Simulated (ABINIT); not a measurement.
# How far to go with the plane-wave cutoff: GaN (R3m, 2 atoms in the cell)

```yaml
crystal:
  lattice:
    - [0.00000, 2.24870, 2.24870]
    - [2.24870, 0.00000, 2.24870]
    - [2.24870, 2.24870, 0.00000]
  atoms:
    - { symbol: Ga, position: [0.00642, 0.00642, 0.00642] }
    - { symbol: N, position: [0.25000, 0.25000, 0.25000] }
```

Computed with PBE, PAW (JTH v2.0 PBE PAW) (plane waves; ABINIT).

Base settings: pseudos = [Ga.GGA_PBE-JTH.xml, N.GGA_PBE-JTH.xml]; ecut = 52 Ry; pawecutdg = 104 Ry; pawxcdev = 0; ixc = 11; occopt = 3; tsmear = 0.02 eV; ngkpt = 4 4 4; nshiftk = 1; shiftk = 0 0 0.

Moved along: pawecutdg.

The second cell is the first with its lattice scaled by 0.98.

The mesh stays at the base's, so the ladder's end is converged at best in this setting alone.

Only quantities that move along the ladder and can be compared are tabulated; the gap is left out on so coarse a mesh.

The count of work is k-points × plane waves × bands × iterations; it is no time. 

The starting cell has typed, rounded lattice constants, without a prior relaxation at this level. Its lattice was rescaled by up to half a per cent. One atom was moved a little off its site on purpose. In the base run, with a pressure of about 7 GPa the cell is away from its equilibrium volume at this level.

Steps (ecut): 18.2 Ry; 20 Ry; 24 Ry; 26 Ry; 28 Ry; 32 Ry; 36 Ry; 42 Ry; 46 Ry; 52 Ry; 58 Ry; 62 Ry; 70 Ry; 78 Ry; 92 Ry; 104 Ry; 124 Ry.

Problem. What is the coarsest ecut that holds the forces within 0.01 eV/Å of the last step, with all finer ones?

Solution. 24 Ry, at 0.057 of the last step's count of work; the step before is off by 0.050 eV/Å.

Problem. What is the coarsest ecut that holds the energy of the compressed cell less the first within 2 meV/atom of the last step, with all finer ones?

Solution. 42 Ry, at 0.14 of the last step's count of work; the step before is off by 2.7 meV/atom.

Problem. What is the state of the free energy at the end of the ladder?

Solution. Still drifting one way, by 3.6 meV/atom over the last two steps, so the last step is no safe reference.

| ecut | free energy less the last step's (meV/atom) | energy of the compressed cell less the first (meV/atom) | pressure (GPa) | largest difference of a force vector from the last step's (eV/Å) | count of work / last |
|---|---|---|---|---|---|
| 18.2 Ry | 3148.81 | 192.23 | -109.47 | 0.077 | 0.039 |
| 20 Ry | 2130.85 | 127.52 | -69.79 | 0.050 | 0.044 |
| 24 Ry | 1005.61 | 100.22 | -30.60 | 0.003 | 0.057 |
| 26 Ry | 721.63 | 84.13 | -22.02 | 0.004 | 0.072 |
| 28 Ry | 523.54 | 58.20 | -16.06 | 0.006 | 0.078 |
| 32 Ry | 244.05 | 63.17 | -6.61 | 0.006 | 0.097 |
| 36 Ry | 114.61 | 54.68 | -0.65 | 0.003 | 0.11 |
| 42 Ry | 35.46 | 57.83 | 4.67 | 0.003 | 0.14 |
| 46 Ry | 19.59 | 57.57 | 6.21 | 0.001 | 0.18 |
| 52 Ry | 13.49 | 57.52 | 6.99 | 0.001 | 0.21 |
| 58 Ry | 12.54 | 57.58 | 7.09 | 0.001 | 0.25 |
| 62 Ry | 11.94 | 57.58 | 7.02 | 0.000 | 0.30 |
| 70 Ry | 9.42 | 57.38 | 6.84 | 0.000 | 0.33 |
| 78 Ry | 6.20 | 57.43 | 6.86 | 0.000 | 0.42 |
| 92 Ry | 3.60 | 57.33 | 6.97 | 0.000 | 0.53 |
| 104 Ry | 1.52 | 57.40 | 6.94 | 0.000 | 0.69 |
| 124 Ry | 0.00 | 57.38 | 7.09 | 0.000 | 1.0 |

Two neighbours can agree and both be off: 52 Ry and 58 Ry differ by 0.95 meV/atom in the free energy, yet lie about 13 meV/atom from the last step.

At the lowest cutoff the pressure lies 117 GPa under the last step's, the usual sign of Pulay stress in an incomplete plane-wave basis.
